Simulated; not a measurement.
Several settings converged on Cs (Im-3m, 1 atom in the cell)

```xyz
1
Lattice="-3.0347 3.0347 3.0347 3.0347 -3.0347 3.0347 3.0347 3.0347 -3.0347" Properties=species:S:1:pos:R:3 pbc="T T T"
Cs     0.0000     0.0000     0.0000
```

Base method: PBEsol, default PAW files made with PBE (plane waves).

Base settings: basis.ecutwfc = 30.9 Ry; kpoints.mp_grid.grid = 8 8 8; hamiltonian.xc = pbesol; hamiltonian.pseudopotentials = {kind: paw} (the program's default PAW files); scf.occupations.method = gaussian; scf.occupations.width = 0.0073 Ry.

The count of work is k-points × plane waves × bands × iterations; it is no time. 

**The cutoff for other potential files**

Level: DFT, PBEsol, plane waves, harder PAW files (source: dft) made with PBE.

In this ladder: hamiltonian.pseudopotentials = {kind: paw, source: dft}.

The second cell is the first with its lattice scaled by 0.98.

The mesh stays at the base's, so the ladder's end is converged at best in this setting alone.

Only quantities that move along the ladder and can be compared are tabulated.

| basis.ecutwfc | free energy less the last step's (meV/atom) | energy of the compressed cell less the first (meV/atom) | pressure without the Pulay estimate (GPa) | count of work / last |
|---|---|---|---|---|
| 17.3 Ry | 2197.43 | -4.86 | -12.97 | 0.11 |
| 20.9 Ry | 547.85 | -1.08 | -4.61 | 0.16 |
| 26.8 Ry | 33.23 | 0.18 | -0.52 | 0.20 |
| 32.3 Ry | 0.91 | 0.17 | -0.08 | 0.27 |
| 38.2 Ry | 0.06 | 0.17 | -0.05 | 0.35 |
| 45.9 Ry | 0.02 | 0.17 | -0.05 | 0.47 |
| 57.3 Ry | 0.01 | 0.17 | -0.05 | 0.64 |
| 76.4 Ry | 0.00 | 0.17 | -0.05 | 1.0 |

Coarsest basis.ecutwfc that holds the energy of the compressed cell less the first within 2 meV/atom of the last step, with all finer ones: 20.9 Ry, at 0.16 of the last step's count of work; the step before is off by 5.0 meV/atom. This tolerance is far wider than the difference itself (0.17 meV/atom), which still has the wrong sign at 20.9 Ry; its sign and size need 26.8 Ry.

Coarsest basis.ecutwfc that holds the free energy within 1 meV/atom of the last step, with all finer ones: 32.3 Ry, at 0.27 of the last step's count of work; the step before is off by 33 meV/atom.

Coarsest basis.ecutwfc that holds the pressure without the Pulay estimate within 1 GPa of the last step, with all finer ones: 26.8 Ry, at 0.20 of the last step's count of work; the step before is off by 4.6 GPa. For so soft a metal this tolerance is loose: the pressure is -0.52 GPa there against -0.05 GPa at the last step.

The energy difference between the two cells stays within 1 meV/atom of the last step's from 26.8 Ry on, the total only from 32.3 Ry on: much of the error is common to both cells and cancels.

At the lowest cutoff the pressure without the Pulay estimate lies 12.9 GPa under the last step's, the usual sign of Pulay stress in an incomplete plane-wave basis.

**The relaxed cell against the cutoff**

In this ladder: relax = cell and atoms.

The mesh stays at the base's, so the ladder's end is converged at best in this setting alone.

Only quantities that move along the ladder and can be compared are tabulated.

| basis.ecutwfc | relaxed volume (Å³/atom) | relaxation steps |
|---|---|---|
| 15.4 Ry | 110.470 | 4 |
| 18.4 Ry | 109.957 | 4 |
| 21.7 Ry | 109.264 | 4 |
| 26.1 Ry | 108.733 | 4 |
| 30.9 Ry | 108.545 | 4 |
| 37.1 Ry | 108.542 | 4 |
| 46.3 Ry | 108.545 | 4 |
| 61.7 Ry | 108.549 | 4 |

Coarsest basis.ecutwfc that holds the relaxed volume within 0.543 Å³/atom of the last step, with all finer ones: 26.1 Ry; the step before is off by 0.71 Å³/atom.

At the lowest cutoff the cell relaxes to a volume 1.8 % larger than at the highest. The program relaxes on a stress corrected for the finite basis.

On the base run: the starting cell has typed, rounded lattice constants, without a prior relaxation at this level. Its lattice was rescaled by up to half a per cent.

Keys are those of the program.
